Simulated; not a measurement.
A structure of hcp Ti (0 0 1) on silicon (1 1 1) (film strained to the substrate, faces as cut) off equilibrium:

```
CELL_PARAMETERS angstrom
      7.73566     0.00007     0.03663
      3.86792     6.69932    -0.01296
      3.65892     2.68188    23.97713
ATOMIC_POSITIONS crystal
  Si 0.53724 0.93393 0.05524
  Si 0.12882 0.86943 0.06363
  Si 0.61082 0.34495 0.09110
  Si 0.05066 0.43149 0.05859
  Si 0.92353 0.21669 0.04114
  Si 0.40906 0.29525 0.04249
  Si 0.89499 0.78688 0.04887
  Si 0.48367 0.65919 0.04462
  Si 0.19854 0.51771 0.20062
  Si 0.70705 0.53093 0.19999
  Si 0.20630 0.02794 0.19297
  Si 0.71679 0.00147 0.19838
  Si 0.54521 0.87284 0.15767
  Si 0.06174 0.85864 0.16333
  Si 0.55031 0.35340 0.18508
  Si 0.04273 0.37526 0.16009
  Si 0.84346 0.13276 0.32743
  Si 0.34030 0.12936 0.32746
  Si 0.83008 0.63296 0.33615
  Si 0.32854 0.64382 0.32785
  Si 0.17017 0.48075 0.29988
  Si 0.67701 0.48575 0.29918
  Si 0.18081 0.98579 0.29155
  Si 0.68691 0.96965 0.29738
  Si 0.44749 0.74958 0.46849
  Si 0.95457 0.74707 0.46743
  Si 0.47400 0.25936 0.44506
  Si 0.97288 0.25242 0.46056
  Si 0.82234 0.08972 0.42681
  Si 0.31205 0.08917 0.42625
  Si 0.79326 0.59959 0.43463
  Si 0.29370 0.60978 0.42707
  Si 0.17308 0.35812 0.58233
  Si 0.63220 0.34672 0.58709
  Si 0.02664 0.90772 0.58459
  Si 0.54354 0.90537 0.58524
  Si 0.39671 0.70635 0.57053
  Si 0.90318 0.69754 0.56930
  Si 0.48766 0.21560 0.53951
  Si 0.97226 0.22651 0.55956
  Ti 0.41525 0.20030 0.66401
  Ti 0.96239 0.36817 0.67052
  Ti 0.23703 0.94663 0.65806
  Ti 0.82697 0.09092 0.67581
  Ti 0.13194 0.62662 0.66091
  Ti 0.71251 0.77993 0.67590
  Ti 0.51788 0.52019 0.67533
  Ti 0.14042 0.38486 0.76050
  Ti 0.71146 0.50366 0.76684
  Ti 0.01531 0.09097 0.76377
  Ti 0.56063 0.23257 0.76552
  Ti 0.86835 0.79455 0.76548
  Ti 0.42713 0.94123 0.76139
  Ti 0.27290 0.67649 0.76486
  Ti 0.34510 0.14710 0.86131
  Ti 0.91970 0.29276 0.86396
  Ti 0.22004 0.85683 0.86363
  Ti 0.79257 0.99934 0.86110
  Ti 0.07338 0.58534 0.86301
  Ti 0.64327 0.72096 0.86584
  Ti 0.48236 0.43972 0.86721
  Ti 0.07352 0.32922 0.95277
  Ti 0.64764 0.43147 0.96202
  Ti 0.95034 0.01165 0.95673
  Ti 0.52657 0.14067 0.95109
  Ti 0.78421 0.71942 0.96586
  Ti 0.36564 0.88044 0.95748
  Ti 0.21133 0.60071 0.96954
```

Level of theory: PBE (plane waves to 420 eV, PAW). Scalar-relativistic, without spin–orbit coupling; the runs are not spin-polarised. Its k-point mesh 4×4×1, Fermi–Dirac width 0.05 eV.

What forces act on the atoms (eV/Å, in the order given), and what is the pressure?


```csv
atom,Fx,Fy,Fz
Si1,0.265,-0.088,-0.107
Si2,-0.029,0.006,-0.021
Si3,0.043,-0.095,0.053
Si4,0.122,-0.164,0.010
Si5,-0.108,0.077,0.007
Si6,0.068,-0.085,-0.040
Si7,-0.244,0.064,-0.179
Si8,0.062,0.070,0.020
Si9,0.015,0.016,0.022
Si10,-0.002,0.038,-0.024
Si11,0.007,0.026,0.047
Si12,0.003,-0.055,-0.010
Si13,0.029,0.017,0.039
Si14,-0.016,-0.004,-0.004
Si15,-0.081,0.011,-0.034
Si16,0.067,-0.064,0.000
Si17,-0.003,-0.032,-0.043
Si18,0.001,0.004,0.005
Si19,0.021,0.004,0.011
Si20,-0.014,0.041,-0.010
Si21,-0.021,-0.016,0.000
Si22,0.027,0.003,0.027
Si23,0.022,-0.008,-0.029
Si24,-0.007,0.009,0.026
Si25,0.075,-0.001,0.000
Si26,0.003,0.013,-0.009
Si27,-0.069,0.012,0.037
Si28,-0.012,0.013,0.042
Si29,0.049,-0.023,-0.031
Si30,-0.004,-0.003,0.030
Si31,-0.043,0.012,-0.052
Si32,-0.012,0.001,0.020
Si33,-0.139,-0.022,0.063
Si34,-0.241,0.006,0.048
Si35,0.044,-0.141,0.026
Si36,0.025,0.113,0.054
Si37,0.061,0.062,-0.016
Si38,0.089,0.057,0.059
Si39,0.282,-0.110,-0.058
Si40,0.071,0.048,-0.008
Ti41,0.037,0.014,-0.035
Ti42,-0.036,0.027,-0.090
Ti43,0.016,-0.099,-0.037
Ti44,-0.052,0.015,-0.107
Ti45,-0.015,-0.007,-0.135
Ti46,-0.003,-0.018,0.061
Ti47,0.097,0.003,0.064
Ti48,0.042,-0.027,-0.068
Ti49,0.065,0.094,-0.023
Ti50,0.009,-0.056,0.145
Ti51,-0.072,0.016,-0.055
Ti52,-0.069,0.040,0.069
Ti53,-0.025,-0.052,0.009
Ti54,-0.082,0.041,-0.025
Ti55,-0.098,-0.090,-0.031
Ti56,-0.083,0.044,-0.003
Ti57,-0.078,-0.132,-0.082
Ti58,-0.039,-0.013,0.049
Ti59,-0.068,0.127,0.063
Ti60,0.056,-0.071,0.128
Ti61,-0.010,0.094,-0.090
Ti62,0.200,-0.165,-0.139
Ti63,-0.048,-0.009,-0.022
Ti64,0.067,0.172,0.153
Ti65,-0.012,-0.022,-0.097
Ti66,0.023,0.045,0.194
Ti67,-0.020,0.161,0.061
Ti68,-0.208,0.056,0.072
```

Pressure: 1.09 GPa.
